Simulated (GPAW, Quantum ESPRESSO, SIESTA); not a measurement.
# One structure in several programs: ZnF2 (P4_2/mnm, 6 atoms in the cell)

Self-consistent single point.

```yaml
crystal:
  lattice:
    - [4.70000, 0.00000, 0.00000]
    - [0.00000, 4.70000, 0.00000]
    - [0.00000, 0.00000, 3.13000]
  atoms:
    - { symbol: Zn, position: [0.00000, 0.00000, 0.00000] }
    - { symbol: Zn, position: [0.50000, 0.50000, 0.50000] }
    - { symbol: F, position: [0.30300, 0.30300, 0.00000] }
    - { symbol: F, position: [0.80300, 0.19700, 0.50000] }
    - { symbol: F, position: [0.19700, 0.80300, 0.50000] }
    - { symbol: F, position: [0.69700, 0.69700, 0.00000] }
```

Shared settings, as Quantum ESPRESSO writes them: occupations = smearing; smearing = fd; degauss = 0.000734986 Ry; K_POINTS = automatic 5 5 7 0 0 0. Potentials and cutoffs stand in the table.

| code | model | pressure (GPa) | largest force (eV/Å) | gap on the mesh (eV) | cutoff |
|---|---|---|---|---|---|
| Quantum ESPRESSO | PBE+U, PseudoDojo standard norm-conserving (PBE) pseudopotentials | 5.92 | 0.002 | 4.605 | 85 Ry |
| GPAW | PBE+U, GPAW PAW datasets PBE (gpaw-data 1.0.1) | – | 0.029 | 4.686 | 950 eV |
| SIESTA | GGA PBE+U, numerical atomic orbitals DZP, PseudoDojo PBE standard norm-conserving potentials (rewritten from UPF to PSML) | 4.28 | 0.027 | 5.013 | grid 300 Ry |

Hubbard term: ortho-atomic; U Zn-3d 7 eV.

A dash marks a value that a program does not give, or that is left out as unsure.

Gaps are read on the mesh.

On Quantum ESPRESSO's run: spin polarisation is off. The U value is a test value.

The spread over the programs that give each value: pressure within 1.64 GPa; largest force within 0.027 eV/Å; gap on the mesh within 0.408 eV.

SIESTA uses small atom-centred bases, whose incompleteness enters pressures, forces and empty levels differently from a plane-wave cutoff. The pressure of GPAW is left out: its cutoff lies under the one at which its stress was checked. The same U acts on different projectors in each program, which moves gaps, moments and pressures. In the gap, SIESTA (by 0.368) lies more than 0.12 eV from the median of the plane-wave programs.

The starting cell has typed, rounded lattice constants, without a prior relaxation at this level.

Left out of this page: unnamed code (on a method kept out of this collection).
